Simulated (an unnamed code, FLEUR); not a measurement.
A FLEUR input for a self-consistent single point of YbSi₂Pt₂ (I4/mmm, 5 atoms in the cell) (DFT, LDA (Perdew-Zunger), all-electron FLAPW (FLEUR), scalar-relativistic valence):

Input of the input generator:

```
Yb(SiPt)2
&input film=f /
-3.9180485427 3.9180485427 9.0821125721
3.9180485427 -3.9180485427 9.0821125721
3.9180485427 3.9180485427 -9.0821125721
1.0
1.0 1.0 1.0

5
70 0.0000000000 0.0000000000 0.0000000000
14 0.6217800000 0.6217800000 0.0000000000
14 0.3782200000 0.3782200000 0.0000000000
78 0.7500000000 0.2500000000 0.5000000000
78 0.2500000000 0.7500000000 0.5000000000

&comp jspins=1 /
&exco xctyp='pz' /
&kpt div1=8 div2=8 div3=8 gamma=t /
&end /
```

```xml
<?xml version="1.0" encoding="UTF-8" standalone="no"?>
<fleurInput fleurInputVersion="0.39">
   <comment>
      Yb(SiPt)2                                                                                           
   </comment>
   <calculationSetup>
      <cutoffs Kmax="3.8" Gmax="15.2" GmaxXC="15.2" numbands="0"/>
      <scfLoop itmax="100" minDistance="0.00001" maxIterBroyd="40" imix="Anderson" alpha="0.05" precondParam="0.0" spinf="2.0"/>
      <coreElectrons ctail="T" frcor="F" kcrel="0" coretail_lmax="0"/>
      <xcFunctional name="pz" relativisticCorrections="F"/>
      <magnetism jspins="1"/>
      <soc l_soc="F" theta="0.0" phi="0.0" spav="F"/>
      <expertModes spex="0" secvar="F"/>
      <geometryOptimization l_f="T" forcealpha="1.0" forcemix="BFGS" epsdisp="0.00001" epsforce="0.00001"/>
      <ldaU l_linMix="F" mixParam="0.05" spinf="1.0"/>
   </calculationSetup>
   <cell>
      <bzIntegration valenceElectrons="64.0" mode="hist" fermiSmearingEnergy="0.00367493">
         <kPointListSelection listName="default-1"/>
         <!-- k-points included here -->
         <xi:include xmlns:xi="http://www.w3.org/2001/XInclude" href="kpts.xml"> </xi:include>
      </bzIntegration>
      <!-- symmetry operations included here -->
      <xi:include xmlns:xi="http://www.w3.org/2001/XInclude" href="sym.xml"> </xi:include>
      <bulkLattice scale="1.0">
         <bravaisMatrix>
            <row-1>   -3.9180485426999998     3.9180485426999998     9.0821125720999998</row-1>
            <row-2>    3.9180485426999998    -3.9180485426999998     9.0821125720999998</row-2>
            <row-3>    3.9180485426999998     3.9180485426999998    -9.0821125720999998</row-3>
         </bravaisMatrix>
      </bulkLattice>
   </cell>
   <atomSpecies>
      <species name="Ytterbium (Yb)" element="Yb" atomicNumber="70">
         <mtSphere radius="2.63" gridPoints="925" logIncrement="0.014"/>
         <atomicCutoffs lmax="10" lnonsphr="8"/>
         <electronConfig flipSpins="F">
            <coreConfig>(1s1/2) (2s1/2) (2p1/2) (2p3/2) (3s1/2) (3p1/2) (3p3/2) (4s1/2) (3d3/2) (3d5/2) (4p1/2) (4p3/2) (4d3/2) (4d5/2)</coreConfig>
            <valenceConfig>(5s1/2) (5p1/2) (5p3/2) (6s1/2) (4f5/2) (4f7/2)</valenceConfig>
         </electronConfig>
         <energyParameters s="6" p="6" d="5" f="4"/>
         <lo type="SCLO" l="0" n="5" eDeriv="0"/>
         <lo type="SCLO" l="1" n="5" eDeriv="0"/>
      </species>
      <species name="Silicon (Si)" element="Si" atomicNumber="14">
         <mtSphere radius="2.06" gridPoints="727" logIncrement="0.016"/>
         <atomicCutoffs lmax="8" lnonsphr="6"/>
         <electronConfig flipSpins="F">
            <coreConfig>(1s1/2) (2s1/2) (2p1/2) (2p3/2)</coreConfig>
            <valenceConfig>(3s1/2) (3p1/2) (3p3/2)</valenceConfig>
            <stateOccupation state="(3p1/2)" spinUp="0.3333333333333" spinDown="0.3333333333333"/>
            <stateOccupation state="(3p3/2)" spinUp="0.6666666666667" spinDown="0.6666666666667"/>
         </electronConfig>
         <energyParameters s="3" p="3" d="3" f="4"/>
      </species>
      <species name="Platinum (Pt)" element="Pt" atomicNumber="78">
         <mtSphere radius="2.19" gridPoints="771" logIncrement="0.017"/>
         <atomicCutoffs lmax="8" lnonsphr="6"/>
         <electronConfig flipSpins="F">
            <coreConfig>(1s1/2) (2s1/2) (2p1/2) (2p3/2) (3s1/2) (3p1/2) (3p3/2) (4s1/2) (3d3/2) (3d5/2) (4p1/2) (4p3/2) (5s1/2) (4d3/2) (4d5/2) (4f5/2) (4f7/2)</coreConfig>
            <valenceConfig>(5p1/2) (5p3/2) (6s1/2) (5d3/2) (5d5/2)</valenceConfig>
            <stateOccupation state="(6s1/2)" spinUp="0.5" spinDown="0.5"/>
            <stateOccupation state="(5d3/2)" spinUp="1.8" spinDown="1.8"/>
            <stateOccupation state="(5d5/2)" spinUp="2.7" spinDown="2.7"/>
         </electronConfig>
         <energyParameters s="6" p="6" d="5" f="5"/>
         <lo type="SCLO" l="1" n="5" eDeriv="0"/>
      </species>
   </atomSpecies>
   <atomGroups>
      <atomGroup species="Ytterbium (Yb)">
         <relPos label="                   1">.0000000000 .0000000000 .0000000000</relPos>
         <force calculate="T" relaxXYZ="TTT"/>
      </atomGroup>
      <atomGroup species="Silicon (Si)">
         <relPos label="                   2">-.3782200000 -.3782200000 .0000000000</relPos>
         <relPos label="                   3">.3782200000 .3782200000 .0000000000</relPos>
         <force calculate="T" relaxXYZ="TTT"/>
      </atomGroup>
      <atomGroup species="Platinum (Pt)">
         <relPos label="                   4">-1.000/4.000 1.000/4.000 1.000/2.000</relPos>
         <relPos label="                   5">1.000/4.000 -1.000/4.000 1.000/2.000</relPos>
         <force calculate="T" relaxXYZ="TTT"/>
      </atomGroup>
   </atomGroups>
   <output dos="F" band="F" slice="F">
      <checks vchk="F" cdinf="F"/>
      <bandDOS minEnergy="-.5*Htr" maxEnergy="0.5*Htr" sigma="0.015" storeEVData="T"/>
      <vacuumDOS vacdos="F" integ="F" star="F" nstars="0" locx1="0.0" locy1="0.0" locx2="0.0" locy2="0.0" nstm="0" tworkf="0.0"/>
      <unfoldingBand unfoldBand="F" supercellX="1" supercellY="1" supercellZ="1"/>
      <plotting iplot="0" polar="F">
         <plot TwoD="T" vec1="  1.0  0.0  0.0" vec2="  0.0  1.0  0.0" vec3="  0.0  0.0  1.0" zero="  0.0  0.0  0.0" file="plot"/>
      </plotting>
      <chargeDensitySlicing numkpt="0" minEigenval="0.0" maxEigenval="0.0" nnne="0" pallst="F"/>
      <specialOutput eonly="F"/>
      <magneticCircularDichroism mcd="F" energyLo="-10.0" energyUp="0.0"/>
   </output>
  <!-- We include the file relax.xml here to enable relaxations (see documentation) -->
  <xi:include xmlns:xi="http://www.w3.org/2001/XInclude" href="relax.xml"> <xi:fallback/> </xi:include>
</fleurInput>
```

### Question
Give the unnamed-code input for the same structure, mesh, smearing and functional.

### Answer
This is the input that was run; spellings and numerical settings could be chosen otherwise.

Unnamed-code input:
```yaml
# Yb(SiPt)2
crystal:
  lattice:
    - [-2.07334200, 2.07334200, 4.80604700]
    - [2.07334200, -2.07334200, 4.80604700]
    - [2.07334200, 2.07334200, -4.80604700]
  atoms:
    - { symbol: Yb, position: [0.00000000, 0.00000000, 0.00000000] }
    - { symbol: Si, position: [0.62178000, 0.62178000, 0.00000000] }
    - { symbol: Si, position: [0.37822000, 0.37822000, 0.00000000] }
    - { symbol: Pt, position: [0.75000000, 0.25000000, 0.50000000] }
    - { symbol: Pt, position: [0.25000000, 0.75000000, 0.50000000] }
kpoints:
  mp_grid: { grid: [8, 8, 8] }
hamiltonian:
  xc: lda
  pseudopotentials: { paw: { folder: ./paw }, kind: paw }
scf:
  occupations: { method: fermi_dirac, width: 0.0073 Ry }
output:
  forces: true
  eigenvalues: true
  stress: true
```

Basis settings and potentials, where a program has them, do not carry over. This input uses DFT, LDA (PW92), plane waves, PAW files made with PBE. LDA parametrisations can differ slightly between programs. The width in Ry is rounded to four decimals.

The starting cell comes from a database of computed structures (which also holds hypothetical and non-ambient phases and stackings), without a prior relaxation at this level. For this run, on top of that: lattice scaled by 0.98.
